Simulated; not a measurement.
```
CELL_PARAMETERS angstrom
      3.00022     0.00000     0.00000
      1.50011     2.59827     0.00000
      1.50011    -0.86609     2.53190
ATOMIC_POSITIONS crystal
  Ti 0.00000 0.00000 0.00000
  C  0.00000 0.50000 0.50000
```

No spin polarisation.

Calculations: PBE (plane waves to 420 eV, PAW, without spin-orbit coupling). Settings: 23×23×23 k-points, 0.1 eV Fermi–Dirac smearing.

Question: Predict the band gap, pressure and space group.

Answer: Band gap: zero
Pressure (mean of the normal stresses, compression positive): 8.0 GPa
Space group: R-3m (No. 166)

The cells carry an imposed strain or load. No phonon test of stability was made. All final runs are without spin polarisation. The cell was made from TiC in the rock salt structure (space group Fm-3m, No. 225) by this change: biaxial strain −2.08 %, plane normal [111], relaxed out of plane.

The program is a code for electronic structure.
